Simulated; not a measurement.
All values below come from PBE (plane waves to 420 eV, PAW).

Plane-averaged electrostatic potential energy along the normal, in eV from the Fermi level, for the (210) surface of NiAl in its 1x1 cell (cut with top plane Ni, bottom plane Al), outermost plane spacing 0.65 Å in the ideal cut:

```json
[
 {"z (Å)": "3.66", "V (eV)": "4.31"},
 {"z (Å)": "3.94", "V (eV)": "4.31"},
 {"z (Å)": "4.22", "V (eV)": "4.31"},
 {"z (Å)": "4.50", "V (eV)": "4.30"},
 {"z (Å)": "4.78", "V (eV)": "4.30"},
 {"z (Å)": "5.06", "V (eV)": "4.29"},
 {"z (Å)": "5.34", "V (eV)": "4.28"},
 {"z (Å)": "5.62", "V (eV)": "4.25"},
 {"z (Å)": "5.91", "V (eV)": "4.19"},
 {"z (Å)": "6.19", "V (eV)": "4.08"},
 {"z (Å)": "6.47", "V (eV)": "3.85"},
 {"z (Å)": "6.75", "V (eV)": "3.42"},
 {"z (Å)": "7.03", "V (eV)": "2.62"},
 {"z (Å)": "7.31", "V (eV)": "1.12"},
 {"z (Å)": "7.59", "V (eV)": "-0.47"},
 {"z (Å)": "7.88", "V (eV)": "-1.79"},
 {"z (Å)": "8.16", "V (eV)": "-4.38"},
 {"z (Å)": "8.44", "V (eV)": "-8.07"},
 {"z (Å)": "8.72", "V (eV)": "-10.01"},
 {"z (Å)": "9.00", "V (eV)": "-9.07"},
 {"z (Å)": "9.28", "V (eV)": "-8.18"},
 {"z (Å)": "9.56", "V (eV)": "-8.37"},
 {"z (Å)": "9.84", "V (eV)": "-8.96"},
 {"z (Å)": "10.12", "V (eV)": "-8.10"},
 {"z (Å)": "10.41", "V (eV)": "-6.29"},
 {"z (Å)": "10.69", "V (eV)": "-6.28"},
 {"z (Å)": "10.97", "V (eV)": "-8.42"},
 {"z (Å)": "11.25", "V (eV)": "-9.77"},
 {"z (Å)": "11.53", "V (eV)": "-8.32"},
 {"z (Å)": "11.81", "V (eV)": "-6.39"},
 {"z (Å)": "12.09", "V (eV)": "-6.86"},
 {"z (Å)": "12.38", "V (eV)": "-8.95"},
 {"z (Å)": "12.66", "V (eV)": "-9.36"},
 {"z (Å)": "12.94", "V (eV)": "-7.74"},
 {"z (Å)": "13.22", "V (eV)": "-6.91"},
 {"z (Å)": "13.50", "V (eV)": "-8.07"},
 {"z (Å)": "13.78", "V (eV)": "-9.51"},
 {"z (Å)": "14.06", "V (eV)": "-8.62"},
 {"z (Å)": "14.34", "V (eV)": "-6.87"},
 {"z (Å)": "14.62", "V (eV)": "-6.99"},
 {"z (Å)": "14.91", "V (eV)": "-8.77"},
 {"z (Å)": "15.19", "V (eV)": "-9.42"},
 {"z (Å)": "15.47", "V (eV)": "-7.80"},
 {"z (Å)": "15.75", "V (eV)": "-6.74"},
 {"z (Å)": "16.03", "V (eV)": "-7.79"},
 {"z (Å)": "16.31", "V (eV)": "-9.41"},
 {"z (Å)": "16.59", "V (eV)": "-8.82"},
 {"z (Å)": "16.88", "V (eV)": "-6.71"},
 {"z (Å)": "17.16", "V (eV)": "-6.39"},
 {"z (Å)": "17.44", "V (eV)": "-8.08"},
 {"z (Å)": "17.72", "V (eV)": "-9.19"},
 {"z (Å)": "18.00", "V (eV)": "-8.17"},
 {"z (Å)": "18.28", "V (eV)": "-7.17"},
 {"z (Å)": "18.56", "V (eV)": "-7.21"},
 {"z (Å)": "18.84", "V (eV)": "-7.11"},
 {"z (Å)": "19.12", "V (eV)": "-4.73"},
 {"z (Å)": "19.41", "V (eV)": "-0.82"},
 {"z (Å)": "19.69", "V (eV)": "2.15"},
 {"z (Å)": "19.97", "V (eV)": "3.40"},
 {"z (Å)": "20.25", "V (eV)": "3.98"},
 {"z (Å)": "20.53", "V (eV)": "4.26"},
 {"z (Å)": "20.81", "V (eV)": "4.41"},
 {"z (Å)": "21.09", "V (eV)": "4.48"},
 {"z (Å)": "21.38", "V (eV)": "4.51"},
 {"z (Å)": "21.66", "V (eV)": "4.53"},
 {"z (Å)": "21.94", "V (eV)": "4.54"},
 {"z (Å)": "22.22", "V (eV)": "4.54"},
 {"z (Å)": "22.50", "V (eV)": "4.54"},
 {"z (Å)": "22.78", "V (eV)": "4.55"},
 {"z (Å)": "23.06", "V (eV)": "4.55"}
]
```

Model: 18-atom slab, Al9Ni9, 11.0 Å thick at the start, 13x6x1 mesh, Fermi-Dirac 0.1 eV, dipole correction, all atoms relaxed; symmetry of the start imposed; no spin (magnetic order not tried), no spin-orbit, no U.

The vacuum level lies 4.55 eV above the Fermi level over the top face and 4.31 eV above it under the bottom face.
